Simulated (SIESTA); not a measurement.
SIESTA run on Sr2SeS (R-3m, 4 atoms in the cell): self-consistent single point.

Method of the run: GGA PBEsol, numerical atomic orbitals DZP, PseudoDojo PBEsol standard norm-conserving potentials (rewritten from UPF to PSML) run with SIESTA.

The change in words: lattice scaled by 0.98. Reference geometry:
```yaml
crystal:
  lattice:
    - [2.20603, 1.27365, 7.21334]
    - [-2.20603, 1.27365, 7.21334]
    - [0.00000, -2.54731, 7.21334]
  atoms:
    - { symbol: Sr, position: [0.24718, 0.24718, 0.24718] }
    - { symbol: Sr, position: [0.75282, 0.75282, 0.75282] }
    - { symbol: Se, position: [0.00000, 0.00000, 0.00000] }
    - { symbol: S, position: [0.50000, 0.50000, 0.50000] }
```

Reference input (self-consistent single point, DFT, GGA PBEsol, numerical atomic orbitals DZP, PseudoDojo PBEsol standard norm-conserving potentials (rewritten from UPF to PSML)): XC.functional = GGA; XC.authors = PBEsol; potentials = PseudoDojo PBEsol standard; PAO.BasisSize = DZP; PAO.EnergyShift = 0.005 Ry; MeshCutoff = 300 Ry; kgrid.MonkhorstPack = 5 5 5; OccupationFunction = FD; ElectronicTemperature = 580.23 K; MaxSCFIterations = 150; SCF.Mixer.Method = Broyden; SCF.Mixer.Weight = 0.1. This run's input differs from it in these lines:

```diff
@@ -13,5 +13,5 @@
 %block LatticeVectors
-     2.206035000    1.273655000    7.213337000
-    -2.206035000    1.273655000    7.213337000
-     0.000000000   -2.547310000    7.213337000
+     2.161914000    1.248182000    7.069070000
+    -2.161914000    1.248182000    7.069070000
+     0.000000000   -2.496364000    7.069070000
 %endblock LatticeVectors
@@ -19,6 +19,6 @@
 %block AtomicCoordinatesAndAtomicSpecies
-    -0.000000000   -0.000000000    5.348977919  1
-    -0.000000000    0.000000000   16.291033081  1
+    -0.000000000    0.000000000    5.241998168  1
+     0.000000000   -0.000000000   15.965211832  1
      0.000000000    0.000000000    0.000000000  2
-     0.000000000    0.000000000   10.820005500  3
+     0.000000000    0.000000000   10.603605000  3
 %endblock AtomicCoordinatesAndAtomicSpecies
```

Output (repeated stretches shortened):

```
        iscf     Eharris(eV)        E_KS(eV)     FreeEng(eV)     dDmax    Ef(eV) dHmax(eV)
   scf:    1    -5452.187057    -5460.550799    -5460.550799  1.458098 -4.658042  3.517090
   scf:    2    -5461.149890    -5460.859596    -5460.859596  0.044664 -5.693587  2.720294
   scf:    3    -5461.633548    -5461.384299    -5461.384299  0.151182 -5.111345  0.466900
   scf:    4    -5461.394372    -5461.390018    -5461.390018  0.012312 -5.175461  0.350782
   scf:    5    -5461.389744    -5461.391008    -5461.391008  0.016056 -4.677713  0.298995
   [... 2 lines left out ...]
   scf:    8    -5461.394048    -5461.394044    -5461.394044  0.000615 -4.754365  0.008231
   scf:    9    -5461.394049    -5461.394047    -5461.394047  0.000964 -4.758850  0.001484
   scf:   10    -5461.394047    -5461.394047    -5461.394047  0.000197 -4.759830  0.000091
   scf:   11    -5461.394047    -5461.394047    -5461.394047  0.000017 -4.759887  0.000059
SCF Convergence by DM+H criterion
max |DM_out - DM_in|         :     0.0000165528
max |H_out - H_in|      (eV) :     0.0000586570
SCF cycle converged after 11 iterations

Using DM_out to compute the final energy and forces

siesta: E_KS(eV) =            -5461.3940

siesta: E_KS - E_eggbox =     -5461.3940

siesta: Atomic forces (eV/Ang):
     1   -0.000000   -0.000000    0.048958
     2   -0.000000    0.000000   -0.048958
     3   -0.000000   -0.000000   -0.000000
     4    0.000000    0.000000    0.000000
   Tot   -0.000000   -0.000000   -0.000000
   Max    0.048958
   Res    0.019987    sqrt( Sum f_i^2 / 3N )
   Max    0.048958    constrained

Stress tensor Voigt[x,y,z,yz,xz,xy] (kbar):      -36.75      -36.75      -36.39       -0.00        0.00        0.00
(Free)E + p*V (eV/cell)    -5458.7774
   [... lines left out ...]
siesta: FreeEng =     -5461.394047
   [... lines left out ...]
siesta:    -0.022938    0.000000   -0.000000
siesta:     0.000000   -0.022938   -0.000000
siesta:     0.000000   -0.000000   -0.022711

siesta: Cell volume =        114.453707 Ang**3

siesta: Pressure (static):
siesta:                Solid            Molecule  Units
siesta:           0.00024900          0.00026566  Ry/Bohr**3
siesta:           0.02286243          0.02439140  eV/Ang**3
siesta:          36.62964414         39.07933536  kBar
```

The run converged in 11 iterations. Against the reference run the free energy rises by 21.2 meV/atom, the pressure goes from 0.32 to 3.66 GPa, the largest force goes from 0.087 to 0.049 eV/Å and the gap on the mesh goes from 2.461 to 2.760 eV.

The starting cell comes from a database of computed structures (which also holds hypothetical and non-ambient phases and stackings), without a prior relaxation at this level. Its lattice was rescaled by a random factor within 2.5 % of one. For this run, on top of that: lattice scaled by 0.98. Values carry the incompleteness of an atom-centred basis. The basis of Sr lacks the empty 4d shell, which largely forms the conduction band edge in strontium chalcogenides. So neither the gap nor its rise on compression can be trusted here: with 4d orbitals the gap may fall instead. With a pressure of about 4 GPa the cell is away from its equilibrium volume at this level.

Cost on one core of a shared machine: roughly 2 min.
